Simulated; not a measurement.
Consider the formation energy of Hf2O3 (P-4m2) from the elements. Reaction: 2 Hf (hcp) + 3/2 O2 (gas) → Hf2O3 (P-4m2). The sign is products less reactants. The value is per atom of the solid.

Hf2O3 (P-4m2), 5 atoms in the cell; this is a cell whose start was taken from, or built on, an entry of a structure database, and that this text hasn't matched to a measured one, k-point mesh 10×10×8 on the run's own vectors.
```xyz
5
Lattice="3.5441 0.0000 0.0000 0.0000 3.5441 0.0000 0.0000 0.0000 5.0104" Properties=species:S:1:pos:R:3 pbc="T T T"
Hf     1.7720     0.0000     3.7587
Hf     0.0000     1.7720     1.2517
O      0.0000     0.0000     2.5052
O      1.7720     1.7720     0.0000
O      1.7720     1.7720     2.5052
```

Hf (hcp, P6₃/mmc), 2 atoms in the cell, k-point mesh 24×24×12 on the run's own vectors. Conventional cell: a = 3.198 Å, b = 3.198 Å, c = 5.049 Å, α = 90.00°, β = 90.00°, γ = 120.00°.

An isolated O2 molecule (triplet) in a box of 11 × 11 × 13 Å.

All numbers come from an electronic-structure code, plane waves with PAW, the program's default PAW set, cutoff 420 eV for HSE06 and 500 eV for r2SCAN. The structures are at rest with r2SCAN; other levels are single points on them. HSE06 runs on coarser k-point meshes, mended by the r2SCAN difference between the two meshes. Some cells are metallic or hold partly filled levels, where a hybrid on a coarse mesh is less sure. Neutral cells; Fermi-Dirac smearing of at most 0.10 eV in the solids, energies taken to zero width. The lattices are those relaxed with r2SCAN, so at other levels the solids can be strained. A dispersion term (D3(BJ), or D4 for r2SCAN) was computed beside these levels and is taken off wherever the name lacks it. The PAW files were made for PBE and serve at the other functionals too. Space groups of crystals are read within 0.01 Å. No zero-point or thermal terms. Cells are local rest points, mostly with their start's symmetry. The runs are scalar-relativistic, without spin-orbit coupling.

Question: What is the computed value (HSE06)?

Answer: -3.02 eV/atom, for 2 Hf (hcp) + 3/2 O2 (gas) → Hf2O3 (P-4m2).
